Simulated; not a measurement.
We look at the surface energy of the MgB2(0001) slab, the mean of its two faces. Reaction: 4 MgB2 (P6/mmm) → cell A.

Cell A: a slab of MgB2 (P6/mmm) cut along (0001), 12 atoms, hexagonal cell of 3.08 Å (8.2 Å²), symmetry P6mm, 12.2 Å thick under 16 Å of vacuum, in-plane vectors held at the crystal's; planes from bottom to top: (B2 | Mg) × 4, its two faces unlike (dipole correction applied); all atoms within 0.5 Å of the crystal's sites, so no reconstruction; spin state with PBE: run without spin, k-point mesh 11×11×1.
```
CELL_PARAMETERS angstrom
      3.07746     0.00000     0.00000
     -1.53873     2.66516     0.00000
      0.00000     0.00000    28.30714
ATOMIC_POSITIONS crystal
  Mg 0.00000 0.00000 0.71491
  B  0.66667 0.33333 0.28272
  B  0.33333 0.66667 0.28272
  Mg 0.00000 0.00000 0.34368
  B  0.66667 0.33333 0.40721
  B  0.33333 0.66667 0.40721
  Mg 0.00000 0.00000 0.46973
  B  0.66667 0.33333 0.53163
  B  0.33333 0.66667 0.53163
  Mg 0.00000 0.00000 0.59302
  B  0.66667 0.33333 0.65566
  B  0.33333 0.66667 0.65566
```

Reference: MgB2 (P6/mmm), 3 atoms in the cell, a perfect crystal on lattice vectors that match the other cells', k-point mesh 11×11×8 on the run's own vectors.

Plane-wave PAW calculations with the program, its default PAW set, cutoff 420 eV, 500 eV for r2SCAN. The structures are at rest with PBE, within the held lattices; other levels are single points on them. Neutral cells; Fermi-Dirac smearing of at most 0.05 eV in the solids, energies taken to zero width. The lattices are those relaxed with PBE, so at other levels the solids can be strained, which adds to the spread. A dispersion term (D3(BJ), or D4 for r2SCAN) was computed beside these levels and is taken off wherever the name lacks it. No zero-point or thermal terms. No structure search was made; lower ones may exist. No correction for cell size.

Problem. What value does r2SCAN give?

Solution. 2.20 J/m², for 4 MgB2 (P6/mmm) → cell A.

Problem. How does the value move with the functional?

Solution. 
| Functional | value (J/m²) | less r2SCAN |
|---|---|---|
| PBE | 2.00 | -0.20 |

The levels span 0.20 J/m², from PBE (2.00) to r2SCAN (2.20).
